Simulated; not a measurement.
Consider the reaction energy. Reaction: SnO2 (rutile) + 4 HCl (gas) → 2 H2O (gas) + SnCl4 (gas). A negative value means that the right-hand side lies lower.

SnO2 (rutile, P4₂/mnm), 6 atoms in the cell, k-point mesh 10×8×8 on the run's own vectors.
```yaml
crystal:
  lattice:
    - [0.00000, 0.00000, 3.23799]
    - [4.82746, 0.00000, 0.00000]
    - [0.00000, 4.82746, 0.00000]
  atoms:
    - { symbol: Sn, position: [0.50000, 0.50000, 0.50000] }
    - { symbol: Sn, position: [0.00000, 0.00000, 0.00000] }
    - { symbol: O, position: [0.50000, 0.19340, 0.80660] }
    - { symbol: O, position: [0.50000, 0.80660, 0.19340] }
    - { symbol: O, position: [0.00000, 0.69340, 0.69340] }
    - { symbol: O, position: [0.00000, 0.30660, 0.30660] }
```

An isolated H2O molecule (singlet) in a box of 11 × 13 × 13 Å.

An isolated SnCl4 molecule (singlet) in a box of 14 × 14 × 15 Å.
```xyz
5

Sn     0.0000     0.0000     0.0000
Cl     1.3388     1.3388     1.3388
Cl    -1.3388    -1.3388     1.3388
Cl    -1.3388     1.3388    -1.3388
Cl     1.3388    -1.3388    -1.3388
```

An isolated HCl molecule (singlet) in a box of 11 × 11 × 13 Å.

Plane-wave PAW calculations with the program, its PAW set soft_1, cutoff 420 eV, 500 eV for r2SCAN. The structures are at rest with PBE; other levels are single points on them. HSE06 runs on coarser k-point meshes, mended by the PBE difference between the two meshes. Neutral cells; Fermi-Dirac smearing of at most 0.05 eV in the solids, energies taken to zero width. The lattices are those relaxed with PBE, so at other levels the solids can be strained, which adds to the spread. A dispersion term (D3(BJ), or D4 for r2SCAN) was computed beside these levels and is taken off wherever the name lacks it. No zero-point or thermal terms. No structure search was made; lower ones may exist. The runs are scalar-relativistic, without spin-orbit coupling.

Q: What is the computed value (r2SCAN)?

A: -0.92 eV, for SnO2 (rutile) + 4 HCl (gas) → 2 H2O (gas) + SnCl4 (gas).

Q: What do the other levels give, and how wide is the spread?

A: 
```
Functional  value (eV)  less r2SCAN
----------  ----------  -----------
HSE06            -1.41        -0.49
```

The levels span 0.49 eV, from HSE06 (-1.41) to r2SCAN (-0.92).
